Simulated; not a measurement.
# K3GaF6 (Fm-3m, No. 225; start COD 2108655): smallest direct gap on the k points sampled by level of theory

No measured value is used here.

```csv
level (code),value (eV),cell (Å³/atom)
LDA,?,16.26
PBEsol,6.11,16.26
r²SCAN+SOC,?,16.26
r²SCAN+rVV10,6.98,16.13
B3LYP (VWN-RPA form),8.54,16.26
r²SCAN0,9.63,16.26
Hartree–Fock,18.03,16.26
```

Fill in the missing entries.


- LDA, value (eV): 5.87
- r²SCAN+SOC, value (eV): 7.03

Computed values are for a static lattice. Spin–orbit coupling is included only where a level's name says +SOC; with heavier elements it mostly lowers gaps and can invert bands.  r²SCAN+rVV10: the relaxation could not lower the start's symmetry, so the cell can be a saddle point above a distorted one. Values are at the measured cell; r²SCAN+rVV10 at the level's own relaxed cell. Cutoffs and k meshes differ between the levels. The program's density-functional and Hartree–Fock values are scalar-relativistic unless marked +SOC, with PAW data made under PBE.
